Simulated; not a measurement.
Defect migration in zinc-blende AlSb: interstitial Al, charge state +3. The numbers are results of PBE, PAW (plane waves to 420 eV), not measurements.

64-site cell at the relaxed PBE lattice, one k-point at (0.250, 0.250, 0.250), smearing 0.01 eV, spin-restricted, no finite-size correction. Energies are static. Spin-orbit coupling is left out. The charge state is imposed; whether it is stable for some Fermi level was not computed. Sites that were not tried may lie lower. At one site or more, about 2.0 hole(s) lie at energies of the host's valence band, so they may not be on the defect.

Barriers: single points on a 2×2×2 k-point mesh shifted by half a step at the bands' geometries.

The step: one Al atom jumps by itself. Atoms about the jump, Cartesian Å from the middle of the jump, before and after:

```json
[
 {"atom": "Al1", "x0": "0.74", "y0": "0.81", "z0": "0.75", "x1": "-0.74", "y1": "-0.81", "z1": "-0.75"},
 {"atom": "Sb2", "x0": "2.33", "y0": "-0.77", "z0": "-0.83", "x1": "2.26", "y1": "-0.77", "z1": "-0.76"},
 {"atom": "Sb3", "x0": "-0.84", "y0": "-0.77", "z0": "2.34", "x1": "-0.77", "y1": "-0.78", "z1": "2.28"},
 {"atom": "Sb4", "x0": "-0.84", "y0": "2.39", "z0": "-0.82", "x1": "-0.80", "y1": "2.38", "z1": "-0.80"},
 {"atom": "Al5", "x0": "-2.46", "y0": "0.80", "z0": "0.75", "x1": "-2.43", "y1": "0.87", "z1": "0.78"},
 {"atom": "Al6", "x0": "0.74", "y0": "0.80", "z0": "-2.45", "x1": "0.79", "y1": "0.89", "z1": "-2.43"},
 {"atom": "Al7", "x0": "0.74", "y0": "-2.39", "z0": "0.75", "x1": "0.88", "y1": "-2.45", "z1": "0.89"}
]
```

Problem. Where do these atoms stand at the saddle point, and how high is it?

Solution. 
```tsv
atom	x	y	z
Al1	-0.08	-0.01	-0.07
Sb2	2.38	-0.76	-0.80
Sb3	-0.81	-0.76	2.40
Sb4	-0.82	2.45	-0.81
Al5	-2.56	0.86	0.81
Al6	0.79	0.86	-2.55
Al7	0.80	-2.50	0.81
```
It lies 0.54 eV above the start and 0.26 eV above the end. The saddle point's order was not checked, and it lies on a symmetry element of the cell, where a band can be held.
